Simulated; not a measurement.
Levels about the gap of amorphous Si20Zr4O48 (72 atoms in a cell of 1006 Å³, 2.80 g/cm³; zone centre alone, so wide bands show as single levels with stretches between that a denser mesh fills), at the geometry that PBE relaxed, where it gives 0.0 GPa on a denser mesh. The participation number counts the atoms over which a state spreads; weights are charges in smoothed Voronoi cells. The levels come from a single point, so bond lengths are those of that geometry. Method of the levels: PBE, scalar-relativistic without spin-orbit coupling. Sampling: the zone centre alone; Fermi-Dirac width 0.02 eV; no spin polarisation. At PBE the lowest empty level is localised, with a participation number of 3.1, while the filled levels just below the gap spread more widely, over 10.6 to 19.2 atoms, and lie almost wholly on O.

The cell was made by melting and quenching with the CHGNet potential and then relaxed with DFT. O atoms were pushed apart under 1.9 Å during the dynamics, to hinder bonds among them. The hot cell started wider than the set density and was brought back towards it in steps. It is the lowest in DFT energy of 2 quenches. It is a model cell: composition and starting density were chosen by hand, and all elements were melted together. No dispersion term was used. Its density started from a set value of 2.75 and ended at 2.80 g/cm³. The quench (nominally 470 K/ps over its main leg) was far faster than any real one, so the model tends to hold more defects than a real film. A cell of this size samples the disorder only roughly. Volume and shape were free in the relaxation.

| E - E(highest filled), eV | filling | participation number | largest on | weight O | weight Zr | weight Si |
|---|---|---|---|---|---|---|
| -0.32 | filled | 19.2 | O, 2 neighbours | 0.96 | 0.01 | 0.03 |
| -0.24 | filled | 13.3 | O, 2 neighbours | 0.97 | 0.01 | 0.03 |
| -0.21 | filled | 11.7 | O, 2 neighbours | 0.96 | 0.01 | 0.03 |
| -0.19 | filled | 14.0 | O, 2 neighbours | 0.96 | 0.01 | 0.03 |
| -0.11 | filled | 13.4 | O, 2 neighbours | 0.95 | 0.01 | 0.03 |
| -0.06 | filled | 11.6 | O, 2 neighbours | 0.96 | 0.01 | 0.03 |
| 0.00 | filled | 10.6 | O, 2 neighbours | 0.96 | 0.01 | 0.03 |
| 4.46 | empty | 3.1 | Zr, 5 neighbours | 0.33 | 0.62 | 0.05 |
| 4.72 | empty | 10.3 | Zr, 5 neighbours | 0.40 | 0.50 | 0.10 |
| 4.75 | empty | 6.7 | Zr, 6 neighbours | 0.33 | 0.64 | 0.04 |
| 4.89 | empty | 13.8 | Zr, 5 neighbours | 0.41 | 0.49 | 0.10 |
| 4.94 | empty | 7.0 | Zr, 5 neighbours | 0.31 | 0.65 | 0.04 |
| 5.07 | empty | 5.6 | Zr, 6 neighbours | 0.35 | 0.59 | 0.06 |
| 5.19 | empty | 3.9 | Zr, 6 neighbours | 0.30 | 0.67 | 0.04 |

Most localised among these is the empty level at +4.46 eV, on a Zr atom, which has 5 neighbours (O 1.91 Å, O 1.99 Å, O 2.01 Å, O 2.13 Å, O 2.39 Å).
